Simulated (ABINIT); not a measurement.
Worked example: self-consistent single point of TiNbB4 (P6/mmm, 6 atoms in the cell) in ABINIT

Level of theory: PBEsol, norm-conserving pseudopotentials (PseudoDojo nc-sr-04 PBEsol standard) (plane waves; ABINIT 10.0.3).

Input:

```
# TiNbB4, PseudoDojo nc-sr-04 PBEsol standard
pp_dirpath "./"
pseudos "Ti.upf, Nb.upf, B.upf"
acell 5.8336407996 5.8336407996 12.4711152786
rprim
         1.0000000000    0.0000000175    0.0000000000
        -0.5000000151    0.8660253951    0.0000000000
         0.0000000000    0.0000000000    1.0000000000
natom 6
ntypat 3
znucl 22 41 5
typat 1 2 3 3 3 3
xcart
         0.0000000000    0.0000000000    6.2355576393
         0.0000000000    0.0000000000    0.0000000000
        -0.0000000588    3.3680540860    9.2382280650
         2.9168203704    1.6840270939    3.2328872137
         2.9168203704    1.6840270939    9.2382280650
        -0.0000000588    3.3680540860    3.2328872137
ecut 1143 eV
ixc -116133
occopt 3
tsmear 0.1 eV
nband 25
kptopt 1
ngkpt 10 10 4
nshiftk 1
shiftk 0 0 0
nstep 50
tolvrs 1.0e-11
prtwf 0
prtden 0
```

Output (repeated stretches shortened):

```
 Symmetries : space group P6/m m m (#191); Bravais hP (primitive hexag.)

 -outvars: echo values of preprocessed input variables --------
            acell      5.8336407996E+00  5.8336407996E+00  1.2471115279E+01 Bohr
             ecut      4.20044789E+01 Hartree
              ixc     -116133
         kptrlatt       10    0    0      0   10    0      0    0    4
          kptrlen      4.98844611E+01
            natom           6
            nband          25
            ngfft          36      36      75
             nkpt          42
            nstep          50
             nsym          24
           ntypat           3
           occopt           3
            rprim      1.0000000000E+00  1.7500000000E-08  0.0000000000E+00
                      -5.0000001510E-01  8.6602539510E-01  0.0000000000E+00
                       0.0000000000E+00  0.0000000000E+00  1.0000000000E+00
          spgroup         191
           tolvrs      1.00000000E-11
           tsmear      3.67493254E-03 Hartree
            typat      1  2  3  3  3  3
             xred      0.0000000000E+00  0.0000000000E+00  5.0000000000E-01
                       0.0000000000E+00  0.0000000000E+00 -1.1102230246E-16
                       3.3333333333E-01  6.6666666667E-01  7.4077000000E-01
                       6.6666666667E-01  3.3333333333E-01  2.5923000000E-01
                       6.6666666667E-01  3.3333333333E-01  7.4077000000E-01
                       3.3333333333E-01  6.6666666667E-01  2.5923000000E-01
            znucl       22.00000   41.00000    5.00000

== DATASET  1 ==================================================================

 Real(R)+Recip(G) space primitive vectors, cartesian coordinates (Bohr,Bohr^-1):
 R(1)=  5.8336408  0.0000001  0.0000000  G(1)=  0.1714195  0.0989691  0.0000000
 R(2)= -2.9168205  5.0520811  0.0000000  G(2)= -0.0000000  0.1979382  0.0000000
 R(3)=  0.0000000  0.0000000 12.4711153  G(3)=  0.0000000  0.0000000  0.0801853
 Unit cell volume ucvol=  3.6754904E+02 bohr^3
 Angles (23,13,12)=  9.00000000E+01  9.00000000E+01  1.20000000E+02 degrees

 getcut: wavevector=  0.0000  0.0000  0.0000  ngfft=  36  36  75
         ecut(hartree)=     42.004   => boxcut(ratio)=   2.03382

12 -116133 2 -1 1586                          pspcod,pspxc,lmax,lloc,mmax
     nproj     2     2     2

12 -116133 2 -1 1660                          pspcod,pspxc,lmax,lloc,mmax
     nproj     2     2     2

12 -116133 1 -1 1534                          pspcod,pspxc,lmax,lloc,mmax
     nproj     2     2     0

   1.59998802E+03                                ecore*ucvol(ha*bohr**3)

_setup2: Arith. and geom. avg. npw (full set) are    4779.228    4779.203

--- !BeginCycle
solver: {iscf: 7, nstep: 50, nline: 4, wfoptalg: 0, }
tolerances: {tolvrs: 1.00E-11, }
...

     iter   Etot(hartree)      deltaE(h)  residm     vres2
 ETOT  1  -132.79436168494    -1.328E+02 1.041E-01 6.669E+03
 ETOT  2  -132.22795005630     5.664E-01 1.142E-01 7.833E+03
 ETOT  3  -133.21928450617    -9.913E-01 3.164E-02 6.478E+03
 ETOT  4  -133.50847569124    -2.892E-01 1.817E-02 4.244E+01
 ETOT  5  -133.51134984777    -2.874E-03 5.897E-02 8.108E+00
 ETOT  6  -133.51214022098    -7.904E-04 1.087E-02 4.544E-01
   [... 15 lines left out ...]
 ETOT 22  -133.51218606183     4.547E-13 3.509E-04 1.832E-10
 ETOT 23  -133.51218606183    -1.819E-12 3.779E-04 2.810E-10
 ETOT 24  -133.51218606184    -1.734E-12 3.709E-04 1.049E-10
 ETOT 25  -133.51218606183     1.734E-12 3.860E-04 2.836E-11
 ETOT 26  -133.51218606184    -3.865E-12 3.696E-04 1.397E-12

 At SCF step   26       vres2   =  1.40E-12 < tolvrs=  1.00E-11 =>converged.

 Cartesian components of stress tensor (hartree/bohr^3)
  sigma(1 1)=  3.07437222E-04  sigma(3 2)=  0.00000000E+00
  sigma(2 2)=  3.07437220E-04  sigma(3 1)=  0.00000000E+00
  sigma(3 3)=  3.79404084E-04  sigma(2 1)= -7.77934567E-13

 ----iterations are completed or convergence reached----

 reduced coordinates (array xred) for    6 atoms
       0.000000000000      0.000000000000      0.500000000000
       0.000000000000      0.000000000000     -0.000000000000
       0.333333333333      0.666666666667      0.740770000002
       0.666666666667      0.333333333333      0.259229999998
       0.666666666667      0.333333333333      0.740770000002
       0.333333333333      0.666666666667      0.259229999998
 cartesian forces (eV/Angstrom) at end:
    1     -0.00000000000000     0.00000000000000    -0.00000000000000
    2     -0.00000000000000     0.00000000000000    -0.00000000000000
    3      0.00000000000000    -0.00000000000000     0.10252455765564
    4     -0.00000000000000    -0.00000000000000    -0.10252455765564
    5      0.00000000000000     0.00000000000000     0.10252455765564
    6     -0.00000000000000    -0.00000000000000    -0.10252455765564
 frms,max,avg= 4.8330540E-02 1.0252456E-01   0.000E+00  0.000E+00  0.000E+00 e/A
 length scales=  5.833640799600  5.833640799600 12.471115278600 bohr
              =  3.087029754249  3.087029754249  6.599429971134 angstroms
 Fermi (or HOMO) energy (hartree) =   0.49320   Average Vxc (hartree)=  -0.48180
 Eigenvalues (hartree) for nkpt=  42  k points:
 kpt#   1, nband= 25, wtk=  0.00250, kpt=  0.0000  0.0000  0.0000 (reduced coord)
  -1.60204   -1.55047   -0.74213   -0.72687   -0.72687   -0.68148   -0.65890   -0.65890
  -0.01801    0.05815    0.19279    0.36221    0.36221    0.36754    0.38838    0.44316
   0.44316    0.45443    0.45443    0.47601    0.47601    0.53152    0.54578    0.54578
   0.61029
      occupation numbers for kpt#   1
   2.00000    2.00000    2.00000    2.00000    2.00000    2.00000    2.00000    2.00000
   2.00000    2.00000    2.00000    2.00000    2.00000    2.00000    2.00000    2.00000
   2.00000    1.99995    1.99995    1.98155    1.98155    0.00006    0.00000    0.00000
   0.00000
 prteigrs : prtvol=0 or 1, do not print more k-points.

--- !EnergyTerms
comment             : Components of total free energy in Hartree
kinetic             :  4.97942216013854E+01
hartree             :  2.02869219733013E+01
xc                  : -2.66820863148919E+01
Ewald energy        : -1.07576401762715E+02
psp_core            :  4.35312799063700E+00
local_psp           : -8.21169040486039E+01
non_local_psp       :  8.43093601949177E+00
internal            : -1.33510184541396E+02
'-kT*entropy'       : -2.00152044257667E-03
total_energy        : -1.33512186061838E+02
total_energy_eV     : -3.63305134491642E+03
band_energy         : -8.89444290406060E+00
...

-Cartesian components of stress tensor (GPa)         [Pressure= -9.7509E+00 GPa]
- sigma(1 1)=  9.04511384E+00  sigma(3 2)=  0.00000000E+00
- sigma(2 2)=  9.04511379E+00  sigma(3 1)=  0.00000000E+00
- sigma(3 3)=  1.11624516E+01  sigma(2 1)= -2.28876213E-08

 Calculation completed.
```

The run converged in 26 iterations.

The starting cell comes from a database of computed structures (which also holds hypothetical and non-ambient phases and stackings), without a prior relaxation at this level. Its lattice was rescaled by a random factor within 2.5 % of one. Spin polarisation is off. With a pressure of about -10 GPa the cell is away from its equilibrium volume at this level.

Cost on one core of a shared machine: roughly 5 min.
